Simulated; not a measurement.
Consider a (111) superlattice of 4 double layers of AlN and 5 of GaN (both in the zinc blende type), in-plane lattice that of GaN; the cell holds Al4N9Ga5 (AlN and GaN held in this type, which need not be the stable form). Offsets are the edge of GaN less that of AlN. Slopes are taken along the normal, in the direction from a cation to the N bonded straight above it.

Values marked by level come from PBE (plane waves to 420 eV, PAW); HSE06 (plane waves to 420 eV, PAW). Geometries and values that name no level are of the first. Spin–orbit coupling is left out; PBE gaps are too small against experiment. Its k-point mesh 9×9×1, Fermi–Dirac width 0.01 eV. HSE06 ran on meshes of its own (9×9×3); its edges and gaps are taken over the mesh and over extra points off it, mostly where PBE has its edges.

### Question
Predict its period, gap and band alignment.

### Answer
| Quantity | Value |
|---|---|
| period | 23.18 Å |
| in-plane lattice vector | 3.216 Å |
| strain of bulk AlN held on this lattice, in plane and along the normal | +3.30 %, then -1.10 % |
| PBE gap of the superlattice over the mesh and listed points off it | 1.95 eV |
| slope of the mean potential energy in AlN | +0.5 MV/cm × e |
| slope of the mean potential energy in GaN | -0.8 MV/cm × e |
| valence offset, GaN less AlN (PBE) | +0.52 eV |
| conduction offset, GaN less AlN (PBE) | -0.99 eV |
| alignment (PBE) | type I (straddling) |
| valence offset, GaN less AlN (HSE06 edges on the PBE line-up) | +0.62 eV |
| conduction offset, GaN less AlN (HSE06 edges on the PBE line-up) | -0.88 eV |
| alignment (HSE06 edges on the PBE line-up) | type I (straddling) |
